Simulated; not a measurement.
Surface energy of the (11-22) surface of hcp Re in its 1x1 cell, outermost plane spacing 1.18 Å in the ideal cut, worked from total energies, which count from the potentials' own zero.

All values below come from PBE (plane waves to 420 eV, PAW).

Model: 20-atom slab, 10.6 Å thick at the start, 8x7x1 mesh, Fermi-Dirac 0.1 eV, dipole correction, all atoms relaxed; start symmetry kept, larger cells not searched; no spin, no spin-orbit, no U.

```json
[
 {"quantity": "slab, Re20", "value": "-217350.5384 eV"},
 {"quantity": "bulk cell, Re2, on the slab's in-plane mesh", "value": "-21736.1544 eV"},
 {"quantity": "area of one face", "value": "25.342 Å²"}
]
```

Q: What surface energy follows, as the mean over the slab's two faces?

A: the slab holds N = 10 bulk cells, so E(slab) − N·E(bulk) = 11.006 eV. Divided by 2A = 50.68 Å² this is 217.2 meV/Å², and with 1 eV/Å² = 16.02 J/m², γ = 3.48 J/m².
